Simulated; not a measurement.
Starting structure for the (0001) surface of wurtzite CdSe, Cd-terminated, 2x2 cell from a buckled start (bottom of the slab: 2 H on 4 bottom sites).

```xyz
34
Lattice="8.7657 0.0000 0.0000 -4.3828 7.5913 0.0000 0.0000 0.0000 29.5000" Properties=species:S:1:pos:R:3 pbc="T T T"
Se     2.1914     1.2652     9.5996
Se     6.5743     1.2652     9.5996
Se     0.0000     5.0609     9.5996
Se     4.3828     5.0609     9.5996
Cd     0.0000     2.5304    10.4885
Cd     4.3828     2.5304    10.4885
Cd    -2.1914     6.3261    10.4885
Cd     2.1914     6.3261    10.4885
Se     0.0000     2.5304    13.1769
Se     4.3828     2.5304    13.1769
Se    -2.1914     6.3261    13.1769
Se     2.1914     6.3261    13.1769
Cd     2.1914     1.2652    14.0658
Cd     6.5743     1.2652    14.0658
Cd     0.0000     5.0609    14.0658
Cd     4.3828     5.0609    14.0658
Se     2.1914     1.2652    16.7542
Se     6.5743     1.2652    16.7542
Se     0.0000     5.0609    16.7542
Se     4.3828     5.0609    16.7542
Cd     0.0000     2.5304    17.6431
Cd     4.3828     2.5304    17.6431
Cd    -2.1914     6.3261    17.6431
Cd     2.1914     6.3261    17.6431
Se     0.0000     2.5304    20.3315
Se     4.3828     2.5304    20.3315
Se    -2.1914     6.3261    20.3315
Se     2.1914     6.3261    20.3315
Cd     2.1914     1.2652    21.2204
Cd     6.5743     1.2652    21.2204
Cd    -0.0300     5.1009    21.0704
Cd     4.4328     5.0909    21.4704
H      2.1914     1.2652     8.0296
H      4.3828     5.0609     8.0296
```

Method: PBE (plane waves to 420 eV, PAW).

Model: 34-atom slab, 13.4 Å thick at the start with caps and adatoms (thin: gaps and levels are the slab's own), 3x3x1 mesh, Fermi-Dirac 0.025 eV, dipole correction, 8 atoms held, the rest relaxed; no symmetry held; no spin, no spin-orbit, no U. Held atoms (counted from 1): 9, 10, 11, 12, 13, 14, 15, 16.

Q: Which atoms move most when this structure relaxes, how far, and what energy is gained?

A: the energy falls by 2.06 eV; 3 Cd–Se bonds broke. In PBE it is, or lies within 0.01 eV a 1x1 cell of, the lowest of the 2 structures of its composition computed so far; larger cells were not tried. Moves over a fifth of the largest (Å, atoms counted from 1):

```tsv
atom	Δx	Δy	Δz
Cd32	-0.05	-0.03	1.71
Cd30	-0.16	-0.09	-0.80
Cd29	0.15	-0.09	-0.79
Cd31	0.03	0.14	-0.65
H33	0.05	-0.03	0.39
H34	0.05	-0.03	0.40
```

Path of the relaxation:

| step | E − E_final (eV) |
|---|---|
| 1 | 2.065 |
| 3 | 0.795 |
| 5 | 0.382 |
| 7 | 0.111 |
| 9 | 0.016 |
| 12 | 0.001 |
| 14 | 0.000 |
| 16 | 0.000 |
